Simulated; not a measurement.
Levels about the gap of amorphous Hf$_{27}$O$_{54}$ (81 atoms in a cell of 1136 Å³, 8.31 g/cm³; zone centre alone, so wide bands show as single levels with stretches between that a denser mesh fills), at the geometry that PBE relaxed, where it gives 0.0 GPa on a denser mesh. The participation number counts the atoms over which a state spreads; weights are charges in smoothed Voronoi cells. The levels come from a single point, so bond lengths are those of that geometry. Method of the levels: r2SCAN, scalar-relativistic without spin-orbit coupling. Sampling: the zone centre alone; Fermi-Dirac width 0.02 eV; no spin polarisation. At PBE the levels at both edges of the gap are localised (band-tail or defect states), and the nearest spread-out levels lie 4.3 eV apart at the zone centre.

A CHGNet melt-quench gave the starting glass, which DFT then relaxed. O atoms were pushed apart under 1.9 Å during the dynamics, to hinder bonds among them. The hot cell started wider than the set density and was brought back towards it in steps. It is the lowest in DFT energy of 4 quenches. It is a model cell: composition and starting density were chosen by hand, and all elements were melted together. No dispersion term was used. Its density started from a set value of 8.29 and ended at 8.31 g/cm³. The simulated quench (nominally 240 K/ps over its main leg) is rapid and tends to freeze in more defects than a deposited or slowly cooled glass has. One small periodic cell is one sample of the glass; other quenches scatter about these values. The volume was free in the relaxation, at fixed shape. Stress components on the final sampling reach 2.1 GPa.

| E - E(highest filled), eV | filling | participation number | largest on | weight O | weight Hf |
|---|---|---|---|---|---|
| -0.38 | filled | 18.2 | O, 2 neighbours | 0.94 | 0.06 |
| -0.36 | filled | 17.9 | O, 3 neighbours | 0.94 | 0.06 |
| -0.32 | filled | 14.8 | O, 2 neighbours | 0.95 | 0.05 |
| -0.24 | filled | 12.3 | O, 2 neighbours | 0.95 | 0.05 |
| -0.14 | filled | 14.8 | O, 2 neighbours | 0.95 | 0.05 |
| -0.02 | filled | 12.5 | O, 3 neighbours | 0.94 | 0.06 |
| 0.00 | filled | 9.0 | O, 2 neighbours | 0.94 | 0.06 |
| 4.10 | empty | 7.4 | Hf, 5 neighbours | 0.45 | 0.55 |
| 4.39 | empty | 29.7 | Hf, 6 neighbours | 0.41 | 0.59 |
| 4.46 | empty | 16.7 | Hf, 5 neighbours | 0.37 | 0.63 |
| 4.57 | empty | 29.5 | Hf, 7 neighbours | 0.37 | 0.63 |
| 4.63 | empty | 27.5 | Hf, 6 neighbours | 0.40 | 0.60 |
| 4.72 | empty | 30.8 | Hf, 6 neighbours | 0.38 | 0.62 |
| 4.76 | empty | 28.8 | Hf, 6 neighbours | 0.38 | 0.62 |

Most localised among these is the empty level at +4.10 eV, on a Hf atom, which has 5 neighbours (O 1.95 Å, O 2.02 Å, O 2.06 Å, O 2.12 Å, O 2.18 Å).
